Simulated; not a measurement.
Si, element substitutions

Take Si in the diamond structure (space group Fd-3m, No. 227) as the base.

```yaml
crystal:
  lattice:
    - [0.00000, 2.71688, 2.71688]
    - [2.71688, 0.00000, 2.71688]
    - [2.71688, 2.71688, 0.00000]
  atoms:
    - { symbol: Si, position: [0.50000, 0.50000, 0.50000] }
    - { symbol: Si, position: [0.75000, 0.75000, 0.75000] }
```

Each row replaces one element on all its sites; cell and atoms are relaxed.

Levels (PAW): PBEsol (420 eV, spin-orbit coupling left out); r2SCAN (500 eV, without spin-orbit coupling).

Band gaps by level, all at the geometries relaxed with PBEsol:

| case | PBEsol | r2SCAN |
|---|---|---|
| base | 0.47 eV | 0.76 eV |
| Si → Ge | zero | 0.35 eV |
| Si → Pt | zero | zero |
| Si → Sn | zero | zero |

Single points use the geometry relaxed with PBEsol. No phonon test of stability was made. As relaxed here, Pt is a hypothetical phase, not in the database extracts checked. All final runs are without spin polarisation. Pt lies near a magnetic instability that expansion can trigger; it was not tested. Pt has a high density of states at the Fermi level and may be magnetic at this level. The zero or small gap of Ge can change with the level of theory.
